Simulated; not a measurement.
# O on the 1x1 (001) surface of tetragonal MoSi2 (cut with top plane Si), one in a 1x1 cell, started at the site 'bridge Si-Si (span 3.2 Å)'

Host crystal: tetragonal MoSi2, a metal or without a clear band gap (PBE).

Level of theory: PBE (plane waves to 420 eV, PAW).

Set-up: 7 atoms, 6.3 Å thick at the start under the adsorbate (thin: gaps and levels are the slab's own); mesh 10x10x1; 0.1 eV smearing; dipole correction on; 3 atoms held, the rest relaxed; held to the start's symmetry, so lower structures may exist; no spin, no spin-orbit, no U, no dispersion correction. At the end it is bonded to 2 Si. In PBE it is, or lies within 0.03 eV of, the lowest of the starts that converged.

```json
{
  "adsorption energy against ½ O2(g)": "-2.57 eV",
  "work_function_of_the_top_face": "5.25 eV",
  "change_of_the_work_function": "0.81 eV",
  "change_of_the_step_from_the_bottom_to_the_top_vacuum_level_against_the_clean_slab": "0.79 eV",
  "energy_released_by_relaxation": "0.16 eV",
  "height of the binding atom over the mean of the host atoms within 0.3 Å of the top one": "0.831 Å",
  "nearest_host_atoms_of_the_binding_atom": "Si at 1.81 Å, Mo at 2.80 Å, Si at 3.87 Å (each atom of the cell listed once, at its nearest periodic image; the two bonded Si are images of one atom)",
  "largest_move_of_a_host_atom": "0.20 Å",
  "cost": "very roughly 2.8 core-minutes"
}
```

A negative adsorption energy means that the adsorbate is more stable on the surface than in its reference.
